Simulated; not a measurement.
As on the B site (broken-bond start) in zinc-blende BAs (start: the B site; started 0.95 Å off site, one bond broken; 64-site cell, 2×2×2 shifted sampling). These are PBE, PAW (plane waves to 420 eV) values and carry that method's errors. Total energies of the localised charge states, counted from that of charge +1, and their image corrections (point charge with alignment); the host's valence-band maximum lies at 10.804 eV on the cells' energy zero and its gap is 1.20 eV.

```json
[
 {"charge": "+1", "moment (μB)": "1.0", "E − E(first) (eV)": "0.000", "correction (eV)": "0.436"},
 {"charge": "0", "moment (μB)": "not spin-polarised", "E − E(first) (eV)": "11.968", "correction (eV)": "0.000"}
]
```

Q: Derive the transition levels above the valence-band maximum and say which of them are thermodynamic.

A: A level is the Fermi energy at which two charges have equal formation energy: ε(q/q′) = [E(q′) + corr(q′) − E(q) − corr(q)] / (q − q′) − E_VBM.
ε(+1/0) = [(11.968 + 0.000) − (0.000 + 0.436)] / 1 − 10.804 = 0.73 eV
Thermodynamic levels at least 0.1 eV inside the gap: (+1/0) at 0.73 eV. They hold to tenths of an eV in this cell. Only the charges listed were compared. At charge −1 the carrier sat in host band states, shallow at most. The geometries come from one start, and in both charge states the broken bond closed again: the antisite ended with four equal As–As bonds (2.40 Å at +1, 2.43 Å at 0), so the level isn't that of a broken-bond configuration. Flagged in the runs: a doubtful potential alignment.
